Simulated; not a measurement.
# What biaxial strain −3.00 %, plane normal [001], relaxed out of plane does to KZnF3

Start from KZnF₃ in the cubic perovskite structure (space group Pm-3m, No. 221; a = 4.127 Å). Axes: x, y, z lie along the cube axes.

It is then changed as follows: biaxial strain −3.00 %, plane normal [001], relaxed out of plane (Cartesian); in-plane vectors clamped, the third vector and the atoms free.

Method: PBE, PAW, cutoff 420 eV, scalar-relativistic without spin-orbit coupling. Settings: 8×8×8 k-points, 0.05 eV Fermi–Dirac smearing.

```csv
quantity,base,changed,shift
space group,Pm-3m (No. 221),P4/mmm (No. 123),–
energy relative to the base (free energy F),0 meV/atom,+11 meV/atom,+11 meV/atom
"pressure (mean of the normal stresses, compression positive)",0.1 kbar,29.4 kbar,+29.3 kbar
band gap,3.71 eV,3.65 eV,-0.06 eV
gap character,–,"indirect, M → Γ",–
smallest direct gap,5.22 eV,5.44 eV,+0.213 eV
electron mass,0.44 mₑ (at Γ),0.45 mₑ (at Γ),–
out-of-plane strain,–,+2.74 %,–
ratio −ε⊥/ε∥,–,0.91,–
mean in-plane stress (compression positive),–,+4.4 GPa,–
```

Final structure (turned so that z lies along the plane normal):

```
CELL_PARAMETERS angstrom
      4.00364     0.00000     0.00000
      0.00000     4.00364     0.00000
      0.00000     0.00000     4.24052
ATOMIC_POSITIONS crystal
  K  0.00000 0.00000 0.00000
  Zn 0.50000 0.50000 0.50000
  F  0.50000 0.00000 0.50000
  F  0.00000 0.50000 0.50000
  F  0.50000 0.50000 0.00000
```

Cost of the whole job for the changed cell (relaxation, final SCF and bands): about 60 core-seconds (a rough figure).

Effective masses come from finite differences of ±0.01 Å⁻¹. No phonon test of stability was made. Many cubic perovskites are stable only at high temperature; tilts and polar distortions were not tested. Labels are those of the standard path for the cell's own space group.
